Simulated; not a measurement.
Arrangements of (Ga,Zn)(P,S) (zinc blende start, 32 atoms, Ga 0.500, Zn 0.500, P 0.500, S 0.500; order is taken within each sublattice and is the same for cations and anions unless given apart, 0 is random, negative favours unlike neighbours; against end members of that type):

A. P1 cell, first-shell order -0.08
B. P222_1 cell, first-shell order -0.33
C. P1 cell, first-shell order 0.00
D. P1 cell, first-shell order -0.08 for cations, 0.00 for anions

The numbers are results of PBE (plane waves to 420 eV, PAW), not measurements. Spin–orbit coupling is left out; PBE gaps are too small against experiment.

Q: Order them by mixing enthalpy, lowest first.

A: B (149), A (166), D (190), C (209), in meV per cation–anion pair
